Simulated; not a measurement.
Output of an unnamed-code run (abridged):

```
WARN output.stress: scf.convergence.dr2_threshold = 1e-7 eV (the SCF's general default) is looser than the 1e-9 eV advised for a printed stress (1e-10 eV for …
WARN output.stress: scf.exx.energy_threshold = 1e-6 eV is looser than the 1e-7 eV advised for a stress under a hybrid functional (1e-8 eV for each atom of the …
WARN dft: RAYON_NUM_THREADS=1 ignored (pool sized by the plan → 1); use --threads N
Pseudopotentials: kind: paw
Pseudopotential: Ga, paw, valence charge 13
Pseudopotential: O, paw, valence charge 6
Crystal: 10 atoms, lattice volume = 96.971 Å³
Basis set: ecut = 420 eV, 1899 PW (Γ), exchange–correlation on 72×72×72 points (8 copies of the dense FFT grid, shifted against one another)
Bands: 54, of which v1, the nominal top of the filled ones, is band 44 counted from 1 (43 counted from 0)
Symmetry: 1 space group operations
Space group: P1 (ITA 1), of the structure as read, at distance tolerance 4.6e-5 Å
k-points: 14 of 27 (time reversal used)
PAW frozen core: Ga, regenerated for the run's functional, and the local potential with it
PAW frozen core: O, regenerated for the run's functional, and the local potential with it
Initial density: superposition of atomic densities (chi_scale 0.1, normalization cell, long waves kept (reshape's long-wave potential 0.01 eV rms))
Initial wavefunctions: pseudopotential atomic-orbital guess
Eigensolver: davidson
Functional: x = pbe(κ = 0.804, μ = 0.2195149727645171), c = pbe(β = 0.06672455060314922), warm-up for x = pbe(κ = 0.804, μ = 0.2195149727645171) + 0.25 (exact − pbe) at short range (hse, ω = 0.20786987370883472 Å⁻¹), c = pbe(β = [...]
   [... inner SCF lines left out ...]
SCF 1 stopped early in 5 iterations: F = -18539.447060 eV  dr2 = 1.11e-4
Functional: x = pbe(κ = 0.804, μ = 0.2195149727645171) + 0.25 (exact − pbe) at short range (hse, ω = 0.20786987370883472 Å⁻¹), c = pbe(β = 0.06672455060314922); HSE06 as pw.x's `hse` composes it (authors' and Libxc's form: `xc: wpbeh`)
Exchange kernel: α = 0.2500, screened, ω = 0.2079 Å⁻¹, Wigner–Seitz truncation, v(0) = 1021.2519 eV·Å³, q-mesh 3×3×3, nearest image of the exchange supercell L = 14.99 Å, pair-density grid 24×24×24, without the augmentation charges, whose exchange [...]
SCF 2 stopped early in 7 iterations: F = -18540.813515 eV  dr2 = 6.89e-6
hybrid outer 1: dexx = +5.075e-2 eV, tail = 2.44e-4 eV
Exchange kernel: α = 0.2500, screened, ω = 0.2079 Å⁻¹, Wigner–Seitz truncation, v(0) = 1021.2519 eV·Å³, q-mesh 3×3×3, nearest image of the exchange supercell L = 14.99 Å, pair-density grid 24×24×24, without the augmentation charges, whose exchange [...]
SCF 3 converged in 6 iterations: F = -18540.811834 eV  dr2 = 5.11e-10
hybrid outer 2: dexx = +3.932e-6 eV, tail = 1.22e-7 eV, Δε = 2.86e-3 eV (about 7.74e-5 eV left of the loop's levels), ΔF = 3.64e-3 eV/Å (tail 9.02e-4)
Exchange kernel: α = 0.2500, screened, ω = 0.2079 Å⁻¹, Wigner–Seitz truncation, v(0) = 1021.2519 eV·Å³, q-mesh 3×3×3, nearest image of the exchange supercell L = 14.99 Å, pair-density grid 24×24×24, without the augmentation charges, whose exchange [...]
SCF 4 converged in 2 iterations: F = -18540.811833 eV  dr2 = 7.64e-10
hybrid outer 3: dexx = +4.055e-9 eV, tail = 1.79e-9 eV, Δε = 9.76e-5 eV (about 1.25e-5 eV left of the loop's levels), ΔF = 7.33e-5 eV/Å (tail 5.72e-5)
hybrid SCF converged: 3 outer / 15 inner (+5 warm-up), last move |dexx| = 4.06e-9 eV, tail = 1.79e-9 eV
Stability not checked (fock_operator)
Free energy (F): -18540.811833 eV
Frozen-core exchange: fock
Harris-Foulkes:  -18540.811833 eV  (|F-HF|=1.42e-10)
Internal energy: -18540.811833 eV  (E = F + TS)
E sigma→0 (E₀):  -18540.811833 eV
Fermi energy:    10.174136 eV
--- Per-component energies (eV) ---
  E_band       = -204.573368
  E_kinetic    = 1470.080498
  E_local      = -6452.659531  (includes V_loc(G=0)·N_el)
  E_nonlocal   = -34.537647
  E_hartree    = 3892.071185
  E_xc         = -544.301850
  E_vxc        = -611.639429  (∫ρ·V_xc dr)
  E_exx        = -311.798965  (= α·E_x^exact, valence–valence)
  E_paw        = -8819.929411  (= ΣΔE_a)
  E_vpaw       = -1736.365415  (= ΣTr[D̂ρ^β])
  E_aug_tail   = 0.003790  (compensation charges beyond the density's cutoff)
  E_ewald      = -7740.028944
  E_core_change = 0.289044  (= ΣΔE_core)
  E_smearing   = -0.000000  (= −TS)
  E_closure    = -0.000001  (closes the sum)
  Σ components = -18540.811833   (vs F -18540.811833, Δ=3.64e-12)
--- Forces (eV/Å), atoms counted from 1 ---
  atom   1  Ga     0.64162753    -0.21629423     0.63880460
  atom   2  Ga    -0.08963163    -1.27086947     0.47766029
  atom   3  Ga     0.64868789     0.05918793     0.29411778
  atom   4  Ga     0.13146846     0.29909041     0.53358797
  atom   5  O     -0.85731102    -0.57150515    -0.73960082
  atom   6  O     -0.12535643    -0.38990370    -0.23836748
  atom   7  O     -0.32557180     1.02542021    -0.77001474
  atom   8  O     -0.78570425    -0.99789998     0.02290601
  atom   9  O      0.73890110     0.26814480    -0.09521401
  atom  10  O      0.02289258     1.79463514    -0.12387210
  max |Σ_I F_I| component: 7.50e-6 eV/Å
--- Stress (GPa, compression-positive) ---
       -0.320614       1.175759       0.402951
        1.175759      -0.385401      -0.884139
        0.402950      -0.884139       0.259733
  P = ⅓ Tr σ = -0.1488 GPa (-1.488 kbar)
  The stress holds the Pulay correction. Without it, at fixed plane waves, as pw.x and ABINIT print it: P = -0.5677 GPa
--- Band table (eV; the first three rows and the last of 14) ---
  k-point 0: bands = ["-12.7081", "-10.9381", "-10.6635", "-10.6572", "-10.5869", "-10.4838", "-6.7983", "-6.7730", "-6.7184", "-6.6879", "-6.6071", "-6.5332", "-6.5236", "-6.5129", "-6.4856", "-6.4702", "-6.4325", "-6.4164", "-6.3613", "-6.3545", [...]
  k-point 1: bands = ["-12.2151", "-11.2091", "-10.9010", "-10.7121", "-10.6241", "-10.5205", "-6.7427", "-6.7302", "-6.6768", "-6.6560", "-6.5993", "-6.5647", "-6.5378", "-6.5256", "-6.4952", "-6.4685", "-6.4561", "-6.4249", "-6.3887", "-6.3429", [...]
  k-point 2: bands = ["-12.2278", "-11.2217", "-10.8848", "-10.6868", "-10.6269", "-10.5282", "-6.7220", "-6.6922", "-6.6680", "-6.6646", "-6.6176", "-6.5741", "-6.5430", "-6.5213", "-6.4839", "-6.4747", "-6.4440", "-6.4154", "-6.3897", "-6.3554", [...]
  k-point 13: bands = ["-11.6938", "-11.5491", "-11.0016", "-10.7857", "-10.6727", "-10.5479", "-6.7244", "-6.7113", "-6.6641", "-6.6428", "-6.6261", "-6.5893", "-6.5822", "-6.5581", "-6.5135", "-6.4761", "-6.4239", "-6.4028", "-6.3950", "-6.3473", [...]
```

The structure:

```xyz
10
Lattice="2.4987 1.4426 4.4836 -2.4987 1.4426 4.4836 0.0000 -2.8853 4.4836" Properties=species:S:1:pos:R:3 pbc="T T T"
Ga    -0.0489     0.0188    11.4660
Ga     0.0036     0.0521     1.9082
Ga     0.0035    -0.0088     8.6483
Ga    -0.0172    -0.0048     4.7330
O      0.7990     1.5926     5.6248
O     -0.7666    -1.5562     7.9107
O     -1.7151    -0.2038     5.6734
O      1.7776     0.1963     7.8380
O      0.9357    -1.4288     5.6338
O     -0.9715     1.3426     7.8170
```

### Question
What input produced this log?

### Answer
Other spellings and defaults could give the same log, and not every line can be read from it. The input that was run (DFT, HSE06, plane waves, PAW files made with PBE):

Unnamed-code input:
```yaml
crystal:
  lattice:
    - [2.498700, 1.442625, 4.483550]
    - [-2.498700, 1.442625, 4.483550]
    - [0.000000, -2.885250, 4.483550]
  atoms:
    - { symbol: Ga, position: [0.844829, 0.864408, 0.848113] }
    - { symbol: Ga, position: [0.148617, 0.147157, 0.129818] }
    - { symbol: Ga, position: [0.642640, 0.641255, 0.645010] }
    - { symbol: Ga, position: [0.347880, 0.354773, 0.352986] }
    - { symbol: O, position: [0.762065, 0.442293, 0.050187] }
    - { symbol: O, position: [0.254945, 0.561750, 0.947698] }
    - { symbol: O, position: [0.055038, 0.741452, 0.468889] }
    - { symbol: O, position: [0.961100, 0.249698, 0.537364] }
    - { symbol: O, position: [0.441008, 0.066551, 0.748994] }
    - { symbol: O, position: [0.541878, 0.930662, 0.270940] }
basis:
  ecutwfc: 420.0 eV
kpoints:
  mp_grid: { grid: [3, 3, 3] }
hamiltonian:
  xc: hse06
  pseudopotentials: { paw: { folder: ./paw }, kind: paw }
scf:
  occupations: { method: fermi_dirac, width: 0.05 eV }
output:
  forces: true
  eigenvalues: true
  stress: true
```

The starting cell comes from a database of computed structures (which also holds hypothetical and non-ambient phases and stackings), without a prior relaxation at this level. Its atoms were displaced at random from the sites of space group no. 167. Forces in this geometry exceed 1 eV/Å. The unnamed code's pressure includes its estimate of the finite-basis (Pulay) stress.

The unnamed code is a quantum-chemistry and plane-wave program.
